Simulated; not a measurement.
# CaO (model structure, Fm-3m, No. 225, 2 atoms in the cell): equilibrium lattice constant a by level of theory

No measured value is used here.

```json
[
 {"level (code)": "LDA", "value (Å)": "?"},
 {"level (code)": "PBE", "value (Å)": "4.831"},
 {"level (code)": "PBEsol", "value (Å)": "4.767"},
 {"level (code)": "PBE-D3(BJ)", "value (Å)": "?"},
 {"level (code)": "r²SCAN", "value (Å)": "4.795"},
 {"level (code)": "r²SCAN+rVV10", "value (Å)": "4.780"}
]
```

Q: Some entries are withheld; supply them.

A: 
- LDA, value (Å): 4.708
- PBE-D3(BJ), value (Å): 4.783

Cutoffs differ between the levels. The program's density-functional and Hartree–Fock values are scalar-relativistic unless marked +SOC, with PAW data made under PBE.

A model structure was made by putting elements into a prototype or built by hand; here it ended with the formula and space group of a phase in our tables.
